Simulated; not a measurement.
**A computed series for TiC: pressure series**

Base system: TiC in the rock salt structure (space group Fm-3m, No. 225; a = 4.333 Å).

Cell and atoms are relaxed at each pressure.

All numbers come from Kohn–Sham DFT with the PBE functional, run with PAW and 420 eV plane waves, scalar-relativistic without spin-orbit coupling, earlier PAW set.

Notes on the quantities. enthalpy: H = E + PV relative to the base's energy.

```csv
variant,density,shortest interatomic distance,enthalpy
base,4.89 g/cm³,2.166 Å,–
pressure −2 GPa,4.85 g/cm³,2.172 Å,-0.13 eV/atom
pressure −1 GPa,?,2.169 Å,-0.06 eV/atom
pressure 0.9 GPa,4.91 g/cm³,2.164 Å,+0.06 eV/atom
pressure 2.1 GPa,4.93 g/cm³,?,+0.13 eV/atom
pressure 4.5 GPa,4.98 g/cm³,2.154 Å,+0.28 eV/atom
pressure 9 GPa,5.06 g/cm³,2.142 Å,+0.56 eV/atom
pressure 15 GPa,5.16 g/cm³,2.128 Å,+0.93 eV/atom
pressure 22.5 GPa,?,2.111 Å,+1.37 eV/atom
pressure 30 GPa,5.40 g/cm³,2.096 Å,+1.81 eV/atom
```

Task: What belongs in the blanks?

Result: 
- pressure −1 GPa, density: 4.87 g/cm³
- pressure 2.1 GPa, shortest interatomic distance: 2.160 Å
- pressure 22.5 GPa, density: 5.28 g/cm³

Load acts through the strain it causes; cell and atoms are relaxed under it. Whether these cells are dynamically stable was not tested. No other phases were tried under pressure. The final runs are not spin-polarised.
